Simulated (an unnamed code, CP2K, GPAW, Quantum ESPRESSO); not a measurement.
# Code comparison for SrFe2As2 (I4/mmm, 5 atoms in the cell)

Self-consistent single point, at a second geometry (lattice scaled by 0.98). First geometry:

```
CELL_PARAMETERS angstrom
     -1.96205     1.96205     5.83556
      1.96205    -1.96205     5.83556
      1.96205     1.96205    -5.83556
ATOMIC_POSITIONS crystal
  Sr 0.00000 0.00000 0.00000
  Fe 0.25000 0.75000 0.50000
  Fe 0.75000 0.25000 0.50000
  As 0.64900 0.64900 0.00000
  As 0.35100 0.35100 0.00000
```

Shared settings, as the unnamed code writes them: kpoints.mp_grid.grid = 6 6 6; scf.occupations.method = gaussian; scf.occupations.width = 0.2 eV. Potentials and cutoffs stand in the table.

```
code                                                                                   model  ΔF from the first geometry (meV/atom)  pressure (GPa)  largest force (eV/Å)       cutoff
----------------  --------------------------------------------------------------------------  -------------------------------------  --------------  --------------------  -----------
GPAW                                   PBEsol, GPAW PAW datasets PBEsol (made by gpaw-setup)                                   21.3            7.24                 1.102       800 eV
CP2K              PBEsol, GPW, DZVP-MOLOPT-SR-GTH basis, GTH-PBE potentials (GTH_POTENTIALS)                                   28.6            8.59                 1.309  grid 600 Ry
unnamed                                                      PBEsol, PAW files made with PBE                                    9.9            5.44                 0.849      default
Quantum ESPRESSO                          PBEsol, PSlibrary ultrasoft (PBE) pseudopotentials                                   18.9            6.95                 1.066        55 Ry
```

Spin polarisation is off in all four programs' runs, so every row is for the non-magnetic state, not for the striped antiferromagnetic ground state of SrFe2As2.

The spread over the programs that give each value: ΔF from the first geometry within 18.7 meV/atom; pressure within 3.15 GPa; largest force within 0.460 eV/Å.

CP2K uses small atom-centred bases, whose incompleteness enters pressures, forces and empty levels differently from a plane-wave cutoff. The unnamed code's pressure is given at a fixed set of plane waves, as the other plane-wave codes print theirs; with its correction for the finite basis it is 5.50 GPa. In the pressure, CP2K (by 1.64) and the unnamed code (by 1.51) lie more than 1 GPa from the median of the plane-wave programs.

The starting cell comes from a database of computed structures (which also holds hypothetical and non-ambient phases and stackings), without a prior relaxation at this level. For this run, on top of that: lattice scaled by 0.98.

Left out of this page: Elk and FLEUR (not drawn, or without a comparable value); SIESTA (unsound by tests on forces, stress, charge or solver warnings).

Keys are those of the unnamed code.
